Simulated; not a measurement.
## WS2: stacking variants

Consider WS2 in the 2H-MoS2 type structure (space group P6_3/mmc, No. 194; a = 3.170 Å, c = 12.492 Å; layered, stacked along the Cartesian z axis).

Each stacking is fully relaxed; shifts [u, v] are in units of the layer's in-plane vectors (at 120° in hexagonal layers), while a₁, a₂ are such vectors taken at 60°.

All numbers come from r2SCAN+rVV10, PAW, 500 eV (scalar-relativistic without spin-orbit coupling).

Notes on the quantities. energy relative to the base: σ→0.

```json
[
 {"variant": "base", "band gap": "1.13 eV", "gap between layers": "–", "energy relative to the base": "0 meV/atom"},
 {"variant": "two layers a cell, second turned by 180° and shifted by [0, 0], start P6_3/mmc", "band gap": "1.13 eV", "gap between layers": "3.12 Å", "energy relative to the base": "0 meV/atom"},
 {"variant": "one layer a cell, next layer shifted by [0, 0], start P-6m2", "band gap": "1.49 eV", "gap between layers": "…", "energy relative to the base": "+24 meV/atom"},
 {"variant": "two layers a cell, second shifted by (a₁+a₂)/3, start P-6m2", "band gap": "1.16 eV", "gap between layers": "3.12 Å", "energy relative to the base": "…"},
 {"variant": "two layers a cell, second turned by 180° and shifted by (a₁+a₂)/3, start P6_3/mmc", "band gap": "…", "gap between layers": "3.68 Å", "energy relative to the base": "+24 meV/atom"},
 {"variant": "one layer a cell, next layer shifted by (a₁+a₂)/3, start R3m", "band gap": "1.16 eV", "gap between layers": "3.11 Å", "energy relative to the base": "+1 meV/atom"},
 {"variant": "two layers a cell, second turned by 180° and shifted by 2(a₁+a₂)/3, start P6_3/mmc", "band gap": "1.22 eV", "gap between layers": "3.19 Å", "energy relative to the base": "+6 meV/atom"}
]
```

Question: What belongs in the blanks?

Answer: 
- one layer a cell, next layer shifted by [0, 0], start P-6m2, gap between layers: 3.71 Å
- two layers a cell, second shifted by (a₁+a₂)/3, start P-6m2, energy relative to the base: +1 meV/atom
- two layers a cell, second turned by 180° and shifted by (a₁+a₂)/3, start P6_3/mmc, band gap: 1.48 eV

Spin-orbit coupling, missing from the scalar runs, can matter with W. No symmetry-breaking start was tried, so stability is untested.
